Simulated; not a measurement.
Al2Cu, response to strain

Start from Al$_{2}$Cu (space group I4/mcm, No. 140).

```yaml
crystal:
  lattice:
    - [-3.02979, 3.02979, 2.43726]
    - [3.02979, -3.02979, 2.43726]
    - [3.02979, 3.02979, -2.43726]
  atoms:
    - { symbol: Al, position: [0.65828, 0.15828, 0.81655] }
    - { symbol: Al, position: [0.84172, 0.65828, 0.50000] }
    - { symbol: Al, position: [0.15828, 0.34172, 0.50000] }
    - { symbol: Al, position: [0.34172, 0.84172, 0.18345] }
    - { symbol: Cu, position: [0.25000, 0.25000, 0.00000] }
    - { symbol: Cu, position: [0.75000, 0.75000, 0.00000] }
```

Cartesian axes are those of the cell as printed.

Strains are applied to the cell and any free atomic positions relax.

Method: Kohn–Sham DFT with the PBE functional, run with PAW and 420 eV plane waves, no spin-orbit coupling.

Notes on the quantities. energy relative to the base: free energy F; pressure: mean of the normal stresses, compression positive.

```
variant                         energy relative to the base  pressure  shortest interatomic distance       space group
------------------------------  ---------------------------  --------  -----------------------------  ----------------
base                                             0 meV/atom   0.0 GPa                        2.437 Å  I4/mcm (No. 140)
isotropic strain +4.31 %                       +67 meV/atom  -9.4 GPa                        2.542 Å  I4/mcm (No. 140)
uniaxial strain ε_xx = −0.36 %                +0.1 meV/atom   0.4 GPa                        2.437 Å     Ibam (No. 72)
tensor shear ε_yz = −3.79 %                             ___   0.3 GPa                            ___     C2/c (No. 15)
```

Task: Complete the table.

Result: 
- tensor shear ε_yz = −3.79 %, energy relative to the base: +8.2 meV/atom
- tensor shear ε_yz = −3.79 %, shortest interatomic distance: 2.439 Å

Without a gap, meshes like the base's 12×12×12 leave anisotropic stresses uncertain by several tenths of a GPa, and small strain energies with them. No phonon test of stability was made. All final runs are without spin polarisation.
